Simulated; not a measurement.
Phonons of TiN in the rock salt structure at temperature

Method: the stochastic self-consistent harmonic approximation in a 3×3×3 supercell, PBE functional, plane-wave PAW. The cell is fixed at its relaxed static size. Melting and transitions to other phases are not modelled. An odd repeat of the supercell leaves out some zone-boundary points, where instabilities often lie. No magnetic order is allowed for. Frequencies in cm⁻¹ at q = (0.00, 0.33, 0.33) (fractions of the primitive reciprocal vectors), each column in ascending order, rows equal in every column written once; i marks an imaginary mode. The auxiliary (Gaussian) frequencies are positive by construction; the free-energy Hessian decides stability.

| harmonic | Gaussian 300 K | Hessian 300 K | Gaussian 1500 K | Hessian 1500 K |
|---|---|---|---|---|
| 222 | 231 | 230 | 229 | 225 |
| 231 | 231 | 230 | 229 | 225 |
| 231 | 243 | 239 | 276 | 261 |
| 507 | 511 | 505 | 526 | 504 |
| 541 | 550 | 545 | 567 | 546 |

- pressure at 300 K in this cell = 3.21 ± 0.06 GPa
- pressure at 1500 K in this cell = 11.09 ± 0.11 GPa
- pressure near 300 K by path-integral sampling of the fitted surface = 3.23 GPa
- pressure near 1500 K by path-integral sampling of the fitted surface = 11.64 GPa
- static pressure = 0.17 GPa
- largest statistical error of the Hessian column at 300 K = 1.4 cm⁻¹
- largest statistical error of the Hessian column at 1500 K = 3.1 cm⁻¹

Over all wave vectors of the supercell the softest harmonic mode is 189 cm⁻¹ at q = (0.00, 0.00, 0.33); the softest of the Hessian is 193 cm⁻¹ at q = (0.00, 0.00, 0.33) at 300 K (error under 1; the run's verdict: stable), 197 cm⁻¹ at q = (0.00, 0.00, 0.33) at 1500 K (error under 1; the run's verdict: stable).
